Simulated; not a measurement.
We consider CrF4 (P4₂/mnm, No. 136; start mp-20488), described by LDA (plane waves, PAW).

Numerical settings: plane-wave cutoff 500 eV, 6×6×10 k mesh (along the axes of the cell as run), Fermi–Dirac smearing 0.05 eV, spin-polarised start, scalar-relativistic PAW data made under PBE.

Cell (relaxed at this level):

```
CrF4
1.0
    7.81992     0.00000     0.00000
    0.00000     7.81992     0.00000
    0.00000     0.00000     3.70498
Cr F
4 16
Direct
  0.63841   0.36159   0.50000
  0.36159   0.63841   0.50000
  0.13841   0.13841   0.00000
  0.86159   0.86159   0.00000
  0.60381   0.60381   0.50000
  0.39619   0.39619   0.50000
  0.89619   0.10381   0.00000
  0.10381   0.89619   0.00000
  0.87280   0.87280   0.50000
  0.12720   0.12720   0.50000
  0.62720   0.37280   0.00000
  0.37280   0.62720   0.00000
  0.61468   0.14656   0.50000
  0.38532   0.85344   0.50000
  0.35344   0.11468   0.00000
  0.64656   0.88532   0.00000
  0.11468   0.35344   0.00000
  0.88532   0.64656   0.00000
  0.85344   0.38532   0.50000
  0.14656   0.61468   0.50000
```

Problem. Give the computed magnetic moment (largest site, within a sphere).

Solution. 
* **magnetic moment (largest site, within a sphere)**: 1.45 μB

Note: the magnetic order (ferromagnetic) was assumed, not searched for or taken from measurement; the relaxation could not lower the start's symmetry, so the cell can be a saddle point above a distorted one.

Moments are spin moments.

Computed values are for the static lattice.

A start named mp-… is a Materials Project structure, which can be a computed phase never made.
